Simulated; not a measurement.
Functionals compared on the (001) surface of tetragonal CuAl2 in its 1x1 cell (cut with top plane 4 Al, bottom plane 2 Cu), outermost plane spacing 1.22 Å in the ideal cut, in the program (plane waves, PAW). The structure was relaxed with PBE; the other rows are single points on it. Cutoff 420 eV (500 eV for r2SCAN).

Slab: 30 atoms, Al20Cu10, 11.0 Å thick at the start; k 6x6x1, smearing 0.1 eV, dipole-corrected; all atoms relaxed; start symmetry kept, larger cells not searched; no spin, no spin-orbit, no U. These notes are the PBE run's.

```tsv
functional	work function of the top face (eV)	rough cost of the single point
PBE	3.99	–
LDA	4.16	about 3 core-minutes (a rough figure)
PBEsol	…	around 4 core-minutes (rough)
RPBE	3.92	roughly 4 core-minutes
r2SCAN	4.03	around 7 core-minutes (rough)
```

Problem. Some entries are withheld; supply them.

Solution. 
- PBEsol, work function of the top face (eV): 4.04

The program is a code for electronic structure.
